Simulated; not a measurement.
Cd(Se,Te): Cd$_{2}$SeTe

A 32-atom cell of Cd(Se,Te) started in the zinc blende structure, site fractions Se 0.500, Te 0.500, short-range order -0.08 among the nearest mixed sites of the first mixed sublattice (0 is random, a negative value favours unlike neighbours), space group P1 at the end.

The mixing enthalpy is taken against the end members in the zinc blende type (which need not be the stable form of CdSe), relaxed in the same cell and mesh.

The numbers are results of PBE (plane waves to 420 eV, PAW), not measurements. No spin–orbit coupling; with elements this heavy it can move edges by tenths of an eV. Its k-point mesh 3×3×3, Fermi–Dirac width 0.01 eV.

```
Property                                                                                                Value
----------------------------------------------------------  -------------------------------------------------
volume per atom                                                                                      32.84 Å³
Cd–Se bonds (within 1.22 times the sum of covalent radii)        2.705 Å on average, from 2.688 to 2.724 (32)
Cd–Te bonds (within 1.22 times the sum of covalent radii)        2.846 Å on average, from 2.825 to 2.875 (32)
mixing enthalpy per site of the mixed sublattice                                                       21 meV
departure of the mean lattice parameter from Vegard's line  under 0.15 %, inside the noise of the relaxations
PBE gap over the mesh and listed points off it                                                        0.41 eV
gap bowing from this cell (PBE)                                                                        0.5 eV
```

```xyz
32
Lattice="-6.4029 6.4063 6.4055 6.4029 -6.4079 6.4071 6.4011 6.4061 -6.4071" Properties=species:S:1:pos:R:3 pbc="T T T"
Cd     6.5082     3.1282    -3.1149
Cd     6.2571    -0.0378     0.0247
Cd     6.2912    -3.1995     3.1858
Cd     3.1689     6.4056    -3.2203
Cd    -0.0763     0.1130    -0.1012
Cd     3.3459     3.1973    -0.0148
Cd     3.2343    -0.0705     3.2925
Cd     6.2576     3.1997     3.2205
Cd     3.2712    -3.1294     6.3521
Cd    -0.0327     6.5091     0.0821
Cd    -0.0739     3.2814     3.1078
Cd     3.2658     6.4697     3.1131
Cd     0.0363    -0.1789     6.3936
Cd     3.2413     3.1248     6.3157
Cd    -3.0584     6.4113     3.2200
Cd    -3.2397     3.2032     6.5664
Se     1.6460    -1.6493     4.8043
Te     7.9563     1.6501     1.5529
Te     1.5550     4.7975    -1.5500
Te    -1.5938     1.6048     4.8558
Te     1.6452     1.5979     1.6026
Se     4.8019     4.8034     1.6012
Se     4.8056     1.5478     4.8028
Te    -4.7990     4.8028     4.8022
Se    -1.6029     4.8593     1.5504
Se     1.5986     8.0045     1.6492
Te     1.6007     4.8516     4.7643
Se     4.7470    -4.7552     4.7527
Te     1.5984     1.5555     8.0118
Te     4.8542     4.7585    -4.8089
Se     4.8537     1.5995    -1.5998
Se     4.7493    -1.6016     1.6514
```
